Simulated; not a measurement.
LiAlO₂ (R-3m, No. 166, 4 atoms in the cell; start mp-8001; a measured phase of this formula has another space group) was calculated with PBE (PAW).

Run with plane-wave cutoff 520 eV, 14×14×14 k mesh, Fermi–Dirac smearing 0.01 eV, scalar-relativistic PAW data made under PBE.

Cell (relaxed at this level):

Space group R-3m, hexagonal axes (No. 166); a = b = 2.825 Å, c = 14.348 Å, α = β = 90.00°, γ = 120.00°

| atom | site | symmetry | x | y | z |
|---|---|---|---|---|---|
| Li | 3a | -3m | 0.0000 | 0.0000 | 0.0000 |
| Al | 3b | -3m | 0.0000 | 0.0000 | 0.5000 |
| O | 6c | 3m | 0.0000 | 0.0000 | 0.2384 |
(The calculation used a cell of 4 atoms; values per cell refer to that cell.)

### Question
Give the computed bulk modulus.

### Answer

- bulk modulus: 136 GPa

Note: the bulk modulus is −V dP/dV from two relaxed cells at ±2 % in volume; the relaxation could not lower the start's symmetry, so the cell can be a saddle point above a distorted one.

It cost roughly 80 core-seconds of CPU time.

A start named mp-… is a Materials Project structure, which need not be a measured phase.
